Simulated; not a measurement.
## A computed series for ZnInGaO4: point defects

The parent structure is a 21-atom supercell of ZnInGaO$_{4}$ (space group R3m, No. 160; a = 3.315 Å, c = 25.751 Å (hexagonal axes)) at its relaxed geometry. It is an ordered model: in the real crystal Ga and Zn share their sites at random.

One neutral defect a cell, atoms relaxed at fixed cell.

Computed with PBEsol, no SOC.

```tsv
variant	gap of the supercell	pressure	total moment of the cell
perfect supercell	1.17 eV	0.0 GPa	–
Ga interstitial (started 2.08 Å from the nearest host atom), symmetric start	zero	14.3 GPa	0.0 μB
Sc on a In site	…	…	0.0 μB
O interstitial (started 2.14 Å from the nearest host atom), symmetric start	zero	5.2 GPa	2.0 μB
```

Question: Complete the table.

Answer: 
- Sc on a In site, gap of the supercell: 1.61 eV
- Sc on a In site, pressure: -1.9 GPa

The magnetic state is the one reached from the starting moments; the host itself has only closed shells and is non-magnetic. In so small a cell the defect repeats every few ångströms: this is an ordered compound, not a dilute defect. A case with no gap was solved on a k-mesh chosen for an insulator, which is coarse for it. Defects with a symmetric start kept the site's symmetry and may sit on a saddle; the others started slightly shaken. Starting moments died away, wholly or in part, for Ga interstitial (started 2.08 Å from the nearest host atom) and Sc on a In site. That is expected for Sc, which as Sc³⁺ has no d electrons; for the Ga interstitial another magnetic solution may exist. Gaps under 0.05 eV are given as zero.
